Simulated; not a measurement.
A structure of (Si)1/(Ge)3 zinc blende (110) superlattice on Si off equilibrium:

```xyz
8
Lattice="3.8690 0.0000 0.0000 0.0000 5.4673 0.0000 0.0000 0.0000 8.2611" Properties=species:S:1:pos:R:3 pbc="T T T"
Si     0.0000     0.0000     0.0000
Si     1.9345     1.3668     0.0000
Ge     1.9345     2.7337     2.0217
Ge     0.0000     4.1005     2.0217
Ge     0.0000     0.0000     4.1306
Ge     1.9345     1.3668     4.1306
Ge     1.9345     2.7337     6.2394
Ge     0.0000     4.1005     6.2394
```

The numbers are results of PBE (plane waves to 420 eV, PAW), not measurements. Spin–orbit coupling is left out. Its k-point mesh 8×6×4, Fermi–Dirac width 0.01 eV.

**Question.** What forces act on the atoms (eV/Å, in the order given), and what is the pressure?

**Answer.** 
```json
[
 {"atom": "Si1", "Fx": "0.000", "Fy": "0.211", "Fz": "0.000"},
 {"atom": "Si2", "Fx": "0.000", "Fy": "-0.211", "Fz": "0.000"},
 {"atom": "Ge3", "Fx": "0.000", "Fy": "-0.954", "Fz": "0.040"},
 {"atom": "Ge4", "Fx": "0.000", "Fy": "0.954", "Fz": "0.040"},
 {"atom": "Ge5", "Fx": "0.000", "Fy": "-0.908", "Fz": "0.000"},
 {"atom": "Ge6", "Fx": "0.000", "Fy": "0.908", "Fz": "0.000"},
 {"atom": "Ge7", "Fx": "0.000", "Fy": "-0.954", "Fz": "-0.040"},
 {"atom": "Ge8", "Fx": "0.000", "Fy": "0.954", "Fz": "-0.040"}
]
```

Pressure: 3.95 GPa.
